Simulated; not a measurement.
Starting geometry of a relaxation of a model of amorphous carbon (C150), as a machine-learned potential (CHGNet) and a short ab initio anneal left it, thermal displacements included (the thermostat lags, so the frame can be far hotter than the set 300 K). It is a model cell: composition and starting density were chosen by hand, and all elements were melted together.

```
CELL_PARAMETERS angstrom
     10.76267     0.00000     0.00000
      0.00000    10.76267     0.00000
      0.00000     0.00000    10.76267
ATOMIC_POSITIONS crystal
  C  0.65529 0.40395 0.24432
  C  0.74124 0.59622 0.35436
  C  0.25882 0.89911 0.00631
  C  0.58370 0.96207 0.60128
  C  0.55898 0.14529 0.88283
  C  0.25255 0.14028 0.09973
  C  0.84882 0.69671 0.12416
  C  0.22853 0.90627 0.31137
  C  0.33648 0.09131 0.01061
  C  0.30469 0.83603 0.56481
  C  0.76523 0.51664 0.99970
  C  0.42532 0.55430 0.82857
  C  0.30162 0.61104 0.66323
  C  0.48760 0.99411 0.69799
  C  0.27800 0.11934 0.69745
  C  0.18359 0.78563 0.39349
  C  0.83702 0.44717 0.92037
  C  0.09707 0.42937 0.72618
  C  0.39570 0.90578 0.47245
  C  0.13933 0.33764 0.43708
  C  0.82054 0.93159 0.38542
  C  0.11137 0.29382 0.71682
  C  0.68847 0.91680 0.67659
  C  0.89024 0.23733 0.60825
  C  0.19854 0.09103 0.20664
  C  0.43952 0.34396 0.14605
  C  0.97261 0.81289 0.80481
  C  0.89410 0.10933 0.17690
  C  0.90784 0.39682 0.02399
  C  0.97689 0.19635 0.26689
  C  0.55570 0.85985 0.07409
  C  0.06649 0.96306 0.12936
  C  0.17001 0.96199 0.19816
  C  0.48956 0.64946 0.12914
  C  0.18045 0.23123 0.36421
  C  0.14396 0.54213 0.50388
  C  0.96465 0.46996 0.39842
  C  0.07661 0.97462 0.99152
  C  0.80293 0.06501 0.38563
  C  0.17109 0.02942 0.71195
  C  0.78220 0.26395 0.63092
  C  0.49932 0.43711 0.22665
  C  0.05070 0.08085 0.92554
  C  0.84858 0.30193 0.11627
  C  0.97831 0.78030 0.31427
  C  0.31029 0.58751 0.18695
  C  0.08439 0.69419 0.67763
  C  0.58065 0.96322 0.29011
  C  0.35222 0.07541 0.31698
  C  0.73747 0.83843 0.41551
  C  0.96299 0.99012 0.18753
  C  0.43189 0.60791 0.60426
  C  0.71007 0.31770 0.15201
  C  0.69430 0.22862 0.53778
  C  0.06270 0.70671 0.37724
  C  0.08393 0.80266 0.73220
  C  0.78225 0.50060 0.25019
  C  0.12441 0.17031 0.28659
  C  0.49342 0.82341 0.95636
  C  0.84549 0.59912 0.66377
  C  0.13334 0.65463 0.05948
  C  0.93042 0.31209 0.23749
  C  0.78251 0.92321 0.85656
  C  0.56525 0.25715 0.56549
  C  0.54812 0.63710 0.66894
  C  0.79621 0.13737 0.97122
  C  0.13443 0.86012 0.97364
  C  0.44643 0.17264 0.97509
  C  0.21350 0.42831 0.47856
  C  0.18174 0.89513 0.73011
  C  0.56649 0.14002 0.37533
  C  0.17712 0.64544 0.57708
  C  0.50436 0.07080 0.29608
  C  0.86572 0.86027 0.75226
  C  0.52645 0.90231 0.49425
  C  0.77533 0.72023 0.34113
  C  0.78820 0.82001 0.66874
  C  0.54942 0.71764 0.91838
  C  0.24810 0.69092 0.10800
  C  0.53381 0.64857 0.79800
  C  0.68560 0.98818 0.19134
  C  0.69096 0.13949 0.44180
  C  0.90876 0.88952 0.28228
  C  0.50720 0.23860 0.08765
  C  0.01912 0.19299 0.00179
  C  0.46569 0.44082 0.86287
  C  0.01356 0.21226 0.68247
  C  0.84306 0.77093 0.00934
  C  0.43825 0.49798 0.51466
  C  0.22475 0.26840 0.07008
  C  0.89290 0.17154 0.05896
  C  0.00872 0.35173 0.44350
  C  0.40085 0.09881 0.66085
  C  0.95335 0.74742 0.92210
  C  0.34422 0.39978 0.48115
  C  0.43273 0.57795 0.22524
  C  0.60997 0.88938 0.39373
  C  0.78279 0.05729 0.22861
  C  0.85183 0.43475 0.78295
  C  0.42230 0.33126 0.82020
  C  0.81187 0.57197 0.12590
  C  0.05058 0.57692 0.41632
  C  0.38363 0.29065 0.42082
  C  0.30860 0.19483 0.37358
  C  0.84329 0.07363 0.87872
  C  0.64375 0.58751 0.46399
  C  0.91934 0.16048 0.39027
  C  0.49630 0.20323 0.66461
  C  0.76228 0.69622 0.62844
  C  0.22429 0.46018 0.76657
  C  0.86020 0.75689 0.24921
  C  0.53195 0.24442 0.79060
  C  0.45076 0.78783 0.10904
  C  0.63919 0.23696 0.08550
  C  0.30315 0.80987 0.09340
  C  0.03328 0.08289 0.70966
  C  0.24215 0.47383 0.13430
  C  0.56674 0.38683 0.35716
  C  0.63922 0.51543 0.97010
  C  0.35102 0.97210 0.95858
  C  0.31066 0.37027 0.11422
  C  0.93634 0.24129 0.48130
  C  0.53692 0.49367 0.44692
  C  0.30579 0.36130 0.73659
  C  0.23441 0.24471 0.70068
  C  0.05226 0.40366 0.03100
  C  0.97051 0.08234 0.82181
  C  0.63576 0.34217 0.78476
  C  0.45683 0.93266 0.87363
  C  0.59263 0.43349 0.88243
  C  0.56455 0.62361 0.01630
  C  0.32769 0.95706 0.36581
  C  0.66198 0.90378 0.08286
  C  0.64285 0.64166 0.57853
  C  0.41487 0.89037 0.74902
  C  0.55279 0.02156 0.83000
  C  0.31101 0.84981 0.69727
  C  0.23798 0.75019 0.50120
  C  0.78087 0.88457 0.99377
  C  0.52022 0.26213 0.42490
  C  0.12990 0.51396 0.05872
  C  0.97099 0.60056 0.69001
  C  0.89887 0.42544 0.29373
  C  0.67279 0.18375 0.97031
  C  0.76296 0.32998 0.73920
  C  0.07217 0.74199 0.98826
  C  0.97939 0.48921 0.74403
  C  0.66528 0.94697 0.80400
  C  0.10633 0.28596 0.03115
  C  0.30289 0.58112 0.79532
```

Computed with PBE-D3(BJ), scalar-relativistic without spin-orbit coupling (plane waves to 420 eV, PAW). Sampling: one k-point at (1/4, 1/4, 1/4); Fermi-Dirac width 0.05 eV; no spin polarisation. The cell may change its volume and shape.

Cut-offs for bonds: C-C 1.80 Å.

Problem. What does the relaxation do?

Solution. The energy falls by 243 meV/atom in 20 steps, and the largest force component goes from 12.84 to 0.019 eV/Å. The calculation finished and met its thresholds. The volume changes by +1.1 %, to 1261.0 Å³ (the energy change holds a step of up to some meV/atom where a fresh plane-wave basis is taken at the new cell). Stress components of up to 0.1 GPa stay. Mean coordination at one set of cut-offs (metal atoms count anions alone where O, N, F or Cl are present): C 3.13 to 3.15. A later run seeded with moments lost them.

Problem. Which 12 atoms move most, and how (Å, apart from the cell's own change and a common shift)?

Solution. 
```
atom     dx     dy     dz
----  -----  -----  -----
C59    0.47   0.04  -0.25
C124  -0.06  -0.33   0.39
C4    -0.27  -0.42   0.15
C96    0.21  -0.17  -0.42
C115   0.37  -0.29  -0.03
C60    0.00  -0.13   0.44
C13   -0.07   0.43   0.00
C137  -0.01  -0.41  -0.11
C3     0.26  -0.33   0.07
C109  -0.02  -0.28   0.30
C80   -0.38   0.06  -0.11
C150  -0.14  -0.23  -0.29
```
